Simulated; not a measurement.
# GaP: response to strain

The reference is GaP in the zinc blende structure (space group F-43m, No. 216; a = 5.451 Å). Axes: x, y, z lie along the cube axes.

Strains are applied to the cell and any free atomic positions relax; under biaxial strain the out-of-plane vector relaxes too.

Method: r2SCAN (PAW, no spin-orbit coupling).

Candidates:
(a) biaxial strain −1.00 %, plane normal [001], relaxed out of plane
(b) biaxial strain −3.00 %, plane normal [001], relaxed out of plane
(c) biaxial strain −1.50 %, plane normal [001], relaxed out of plane
(d) biaxial strain −0.50 %, plane normal [001], relaxed out of plane
(e) biaxial strain −2.50 %, plane normal [001], relaxed out of plane

Problem. Order them by out-of-plane strain, lowest first.

Solution. (d) biaxial strain −0.50 %, plane normal [001], relaxed out of plane (+0.43 %), (a) biaxial strain −1.00 %, plane normal [001], relaxed out of plane (+0.85 %), (c) biaxial strain −1.50 %, plane normal [001], relaxed out of plane (+1.27 %), (e) biaxial strain −2.50 %, plane normal [001], relaxed out of plane (+2.10 %), (b) biaxial strain −3.00 %, plane normal [001], relaxed out of plane (+2.51 %)

No phonon test of stability was made.
